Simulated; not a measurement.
Ca, response to strain

The reference is Ca in the fcc (Cu type) structure (space group Fm-3m, No. 225; a = 5.527 Å; relaxed with 0.1 eV smearing). Axes: x, y, z lie along the cube axes.

Strains are applied to the cell and any free atomic positions relax; under biaxial strain the out-of-plane vector relaxes too.

Computed with plane-wave PAW DFT at the PBE level (unnamed code 420 eV), scalar-relativistic without spin-orbit coupling.

```json
[
 {"biaxial strain, plane normal [111], relaxed out of plane (%)": "-2.5", "out-of-plane strain (%)": "0.84"},
 {"biaxial strain, plane normal [111], relaxed out of plane (%)": "-2.08", "out-of-plane strain (%)": "0.71"},
 {"biaxial strain, plane normal [111], relaxed out of plane (%)": "-1.67", "out-of-plane strain (%)": "0.59"},
 {"biaxial strain, plane normal [111], relaxed out of plane (%)": "-1.25", "out-of-plane strain (%)": "0.45"},
 {"biaxial strain, plane normal [111], relaxed out of plane (%)": "-0.83", "out-of-plane strain (%)": "0.31"},
 {"biaxial strain, plane normal [111], relaxed out of plane (%)": "-0.42", "out-of-plane strain (%)": "?"},
 {"biaxial strain, plane normal [111], relaxed out of plane (%)": "0", "out-of-plane strain (%)": "0.00"}
]
```

### Question
Fit ε⊥ = −νε + γε² (strains in %) to the rows shown and predict the withheld row.

### Answer
Least squares on the printed values gives ν = 0.39 (the biaxial Poisson response) and γ = -0.021 (largest residual 0.00 %); this predicts 0.16 %, and the run gives 0.19 %, 0.03 higher.

Stability against distortions was not tested.
